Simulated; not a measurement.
## A computed series for SiC: response to strain

Base system: SiC in the zinc blende structure (space group F-43m, No. 216; a = 4.357 Å).

Strains are applied to the cell and any free atomic positions relax.

Computed with PBEsol (PAW; 420 eV plane waves; no spin-orbit coupling).

Candidates:
(a) isotropic strain +2.00 %
(b) isotropic strain +1.00 %
(c) isotropic strain +2.50 %

Notes on the quantities. energy relative to the base: free energy F.

Task: Order them by energy relative to the base, lowest first.

Result: (b) isotropic strain +1.00 % (+6.3 meV/atom), (a) isotropic strain +2.00 % (+24 meV/atom), (c) isotropic strain +2.50 % (+37 meV/atom)

Stability against distortions was not tested.
